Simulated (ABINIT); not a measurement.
A self-consistent single point of the (001) slab of CsPbBr3 (cut from a parent of space group no. 221; 10 atoms in the cell) with ABINIT.

Method: PBE, PAW (JTH v2.0 PBE PAW) (plane waves; ABINIT).

```
CELL_PARAMETERS angstrom
      5.88914     0.00000     0.00000
      0.00000     5.88914     0.00000
      0.00000     0.00000    24.92290
ATOMIC_POSITIONS crystal
  Cs 0.00000 0.00000 0.44033
  Cs 0.00000 0.00000 0.67901
  Pb 0.50000 0.50000 0.32099
  Pb 0.50000 0.50000 0.55967
  Br 0.50000 0.50000 0.44033
  Br 0.00000 0.50000 0.32099
  Br 0.50000 0.00000 0.32099
  Br 0.50000 0.50000 0.67901
  Br 0.00000 0.50000 0.55967
  Br 0.50000 0.00000 0.55967
```

Reference input (self-consistent single point, DFT, PBE, plane waves, PAW (JTH v2.0 PBE PAW)): pseudos = [Cs.GGA_PBE-JTH.xml, Pb.GGA_PBE-JTH.xml, Br.GGA_PBE-JTH.xml]; ecut = 21 Ha; pawecutdg = 42 Ha; ixc = 11; occopt = 3; tsmear = 0.00499791 Ha; ngkpt = 3 3 1; nshiftk = 1; shiftk = 0 0 0; potentials = JTH v2.0 PBE PAW; nband = 55; kptopt = 1. This run's input differs from it in these lines:

```diff
@@ -37,2 +37,3 @@
 diemac 10
+nnsclo 2
 prtwf 0
```

Output (repeated stretches shortened):

```
--- !BeginCycle
solver: {iscf: 17, nstep: 100, nline: 4, wfoptalg: 10, }
tolerances: {tolvrs: 1.00E-08, }
...

     iter   Etot(hartree)      deltaE(h)  residm     nres2
 ETOT  1  -241.74105081600    -2.417E+02 2.975E+00 1.274E+01
 ETOT  2  -245.55720130082    -3.816E+00 8.726E-02 2.066E+01
 ETOT  3  -245.44964905759     1.076E-01 2.263E-03 6.761E+00
 ETOT  4  -245.39817508954     5.147E-02 4.438E-04 8.400E-01
 ETOT  5  -245.38932997788     8.845E-03 3.575E-04 1.342E-01
   [... 10 lines left out ...]
 ETOT 16  -245.38387995124    -4.210E-06 6.118E-06 2.214E-07
 ETOT 17  -245.38388044793    -4.967E-07 3.358E-06 6.868E-08
 ETOT 18  -245.38388058030    -1.324E-07 3.822E-06 2.394E-08
 ETOT 19  -245.38388063084    -5.054E-08 4.330E-06 7.068E-09
 At SCF step   19       nres2   =  7.07E-09 < tolvrs=  1.00E-08 =>converged.

 Cartesian components of stress tensor (hartree/bohr^3)
  sigma(1 1)= -3.31666206E-06  sigma(3 2)=  0.00000000E+00
  sigma(2 2)= -3.31666206E-06  sigma(3 1)=  0.00000000E+00
  sigma(3 3)=  3.76164154E-06  sigma(2 1)=  0.00000000E+00

 ----iterations are completed or convergence reached----

 reduced coordinates (array xred) for   10 atoms
       0.000000000000      0.000000000000      0.440330000000
       0.000000000000      0.000000000000      0.679010000000
       0.500000000000      0.500000000000      0.320990000000
       0.500000000000      0.500000000000      0.559670000000
       0.500000000000      0.500000000000      0.440330000000
       0.000000000000      0.500000000000      0.320990000000
   [... lines left out ...]
 Fermi (or HOMO) energy (hartree) =  -0.06274   Average Vxc (hartree)=  -0.15078
 Fermi (or HOMO) energy (eV) =  -1.70738   Average Vxc (eV)=  -4.10303
   [... lines left out ...]
'-kT*entropy'       : -1.85550027703213E-06
total_energy        : -2.45383871513093E+02
total_energy_eV     : -6.67723472079570E+03
...

-Cartesian components of stress tensor (GPa)         [Pressure=  2.8163E-02 GPa]
- sigma(1 1)= -9.75795503E-02  sigma(3 2)=  0.00000000E+00
- sigma(2 2)= -9.75795503E-02  sigma(3 1)=  0.00000000E+00
- sigma(3 3)=  1.10671296E-01  sigma(2 1)=  0.00000000E+00

 Calculation completed.
```

The run converged in 19 iterations. 

The starting cell comes from a database of computed structures (which also holds hypothetical and non-ambient phases and stackings), without a prior relaxation at this level. The slab is cut from that crystal, and its faces are unrelaxed. Its lattice was rescaled in the plane by a random factor within 2.5 % of one. Spin polarisation is off, though cut faces can carry moments; a gap of a slab can lie between surface states. The two faces of this cut differ, and no dipole correction was used. Forces in this geometry exceed 1 eV/Å.

These are the values that this program gave, and no reference: the one-centre exchange-correlation terms come from a truncated expansion.

Cost on one core of a shared machine: roughly 9 min.
